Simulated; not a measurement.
wurtzite ZnS, (10-10) cell, strained to MgS (ZnS held in this type, which need not be the stable form; held in plane at the PBE lattice of MgS in the same wurtzite type, though MgS is stable as rock salt): strain +5.44 and +2.97 % in plane, -3.20 % along the normal after relaxing.

```yaml
crystal:
  lattice:
    - [4.05449, 0.00000, 0.00000]
    - [0.00000, 6.49278, 0.00000]
    - [0.00000, 0.00000, 6.44636]
  atoms:
    - { symbol: Zn, position: [0.00000, 0.00207, 0.99919] }
    - { symbol: S, position: [0.00000, 0.37393, 0.01095] }
    - { symbol: Zn, position: [0.50000, 0.50207, 0.16748] }
    - { symbol: S, position: [0.50000, 0.87393, 0.15572] }
    - { symbol: Zn, position: [0.50000, 0.00207, 0.49919] }
    - { symbol: S, position: [0.50000, 0.37393, 0.51095] }
    - { symbol: Zn, position: [0.00000, 0.50207, 0.66748] }
    - { symbol: S, position: [0.00000, 0.87393, 0.65572] }
```

Levels used, each named beside its values: PBE (plane waves to 420 eV, PAW); r2SCAN (plane waves to 500 eV, PAW); PBE with spin-orbit coupling (plane waves to 420 eV, PAW); HSE06 (plane waves to 420 eV, PAW). Geometries and values that name no level are of the first. Values not marked SOC have no spin–orbit coupling; PBE gaps are too small against experiment. Its k-point mesh 8×5×5, Fermi–Dirac width 0.01 eV. HSE06 ran on meshes of its own (5×3×3); its edges and gaps are taken over the mesh and over extra points off it, mostly where PBE has its edges.

All levels ran on one geometry.

```json
[
 {"level": "PBE", "mesh": "8×5×5", "gap (eV)": "1.63", "valence edge over the mean potential (eV)": "1.91", "conduction edge (eV)": "3.54"},
 {"level": "r2SCAN", "mesh": "8×5×5", "gap (eV)": "2.16", "valence edge over the mean potential (eV)": "1.64", "conduction edge (eV)": "3.80"},
 {"level": "HSE06", "mesh": "5×3×3", "gap (eV)": "(withheld)", "valence edge over the mean potential (eV)": "(withheld)", "conduction edge (eV)": "(withheld)"},
 {"level": "PBE+SOC", "mesh": "8×5×5", "gap (eV)": "1.63", "valence edge over the mean potential (eV)": "1.91", "conduction edge (eV)": "3.54"}
]
```

Q: Fill in the missing entries.

A: 
- HSE06, gap (eV): 2.80
- HSE06, valence edge over the mean potential (eV): 1.21
- HSE06, conduction edge (eV): 4.01
